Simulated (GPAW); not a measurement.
Troubleshooting GPAW: a failed run on a sheet of HfGeSe (6 atoms in the cell). The aim is a self-consistent single point with DFT PBEsol, plane waves, GPAW PAW datasets PBEsol (made by gpaw-setup).

The input file:

```python
from ase import Atoms
from ase.units import GPa
from gpaw import GPAW

atoms = Atoms(['Hf', 'Hf', 'Se', 'Se', 'Ge', 'Ge'],
              cell=[[4.744461, 0.000000, 0.000000],
                    [0.000000, 4.744461, 0.000000],
                    [0.000000, 0.000000, 19.860199]],
              positions=[[2.372231, 0.000000, 11.651522],
                         [0.000000, 2.372231, 8.208677],
                         [2.372231, 0.000000, 7.000005],
                         [0.000000, 2.372231, 12.860194],
                         [0.000000, 0.000000, 9.930100],
                         [2.372231, 2.372231, 9.930100]])

calc = GPAW(mode={'name': 'pw', 'ecut': 450},
            xc='PBEsol',
            kpts=(3, 3, 1),
            occupations={'name': 'fermi-dirac', 'width': 0.136},
            nbands=-12,
            convergence={'forces': 0.001},
            symmetry={'symmorphic': False, 'tolerance': 0.0005},
            maxiter=100,
            txt='-')

atoms.calc = calc

energy = atoms.get_potential_energy()
print('Energy (eV):', round(energy, 6))
forces = atoms.get_forces()
print('Forces (eV/Ang):')
print(forces.round(5))
stress = atoms.get_stress()
print('Stress (GPa, Voigt):', (stress / GPa).round(4))
```

The program printed (abridged):

```
Input parameters:
  convergence: {forces: 0.001}
  kpts: [3 3 1]
  maxiter: 100
  mode: {ecut: 450,
         name: pw}
  nbands: -12
  occupations: {name: fermi-dirac,
                width: 0.136}
  symmetry: {symmorphic: False,
             tolerance: 0.0005}
  xc: PBEsol

species:
  Hf:
    name: Hafnium
    Z: 72.0
    valence: 12
    core: 60
    charge: 0.0
    file: Hf.PBEsol.gz

    # Using partial waves for Hf as LCAO basis

  Se:
    name: Selenium
    Z: 34.0
    valence: 6
    core: 28
    charge: 0.0
    file: Se.PBEsol.gz

    # Using partial waves for Se as LCAO basis

  Ge:
    name: Germanium
    Z: 32.0
    valence: 4
    core: 28
    charge: 0.0
    file: Ge.PBEsol.gz

    # Using partial waves for Ge as LCAO basis

Reference energy: -1065752.933721  # eV

Spin-paired calculation

Convergence criteria:
 Maximum [total energy] change in last 3 cyles: 0.0005 eV / valence electron
 Maximum integral of absolute [dens]ity change: 0.0001 electrons / valence electron
 Maximum integral of absolute [eigenst]ate change: 4e-08 eV^2 / valence electron
 Maximum change in the atomic [forces] across last 2 cycles: 0.001 eV/Ang OR
Maximum error relative to the maximum force is below inf
 Maximum number of scf [iter]ations: 100

Traceback (most recent call last):
   [... frames left out ...]
ValueError: K-points can only be used with PBCs!
```

Question: Read the log: what does the program object to, and what is the fix?

Answer: The fault is periodic boundary conditions left out; here the program stops on it instead of giving results. To fix it, switch periodicity on. The program stopped before any SCF iteration.

The sound input it was made from differs as follows (other fixes are possible):
```diff
-                         [2.372231, 2.372231, 9.930100]])
+                         [2.372231, 2.372231, 9.930100]],
+              pbc=True)
```

With that input, the run converged in 24 iterations: free energy E − TS (from the program's reference atoms) -29.7853 eV; Fermi level (on the code's own zero) -1.48 eV; pressure averaged over the cell with its vacuum -5.98 GPa; largest force (vector length) 1.010 eV/Å (DFT PBEsol, plane waves, GPAW PAW datasets PBEsol (made by gpaw-setup)).

On the sound input: the starting cell was generated: these elements placed on a structure prototype, without a prior relaxation; it need not be a known phase or ordering of this composition. Spin-orbit coupling is off. Forces in this geometry exceed 1 eV/Å. Without a gap this mesh is coarse (it stands for a supercell whose shortest in-plane vector is 14 Å).
